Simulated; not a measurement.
Consider ZrSe₂ in the CdI2 type structure (space group P-3m1, No. 164; a = 3.6599 Å, c = 5.8413 Å; layered, stacked along the Cartesian z axis; relaxed with 0.1 eV smearing). Axes: x lies along a and z along c of the hexagonal cell.

Computed with PBEsol-D3(BJ)/PAW, scalar-relativistic without spin-orbit coupling.

For the base:

```
Item        Value
--------  -------
Pressure  0.0 GPa
```

The change: biaxial strain +2.49 %, plane normal [001], relaxed out of plane (Cartesian); in-plane vectors clamped, the third vector and the atoms free.

Q: What does the calculation give for the ratio −ε⊥/ε∥ after the change?

A: The ratio −ε⊥/ε∥ comes out as 0.41.

Q: Predict the new pressure.

A: The pressure (mean of the normal stresses, compression positive) goes from zero to -2.1 GPa.

No phonon test of stability was made. The final runs are not spin-polarised.
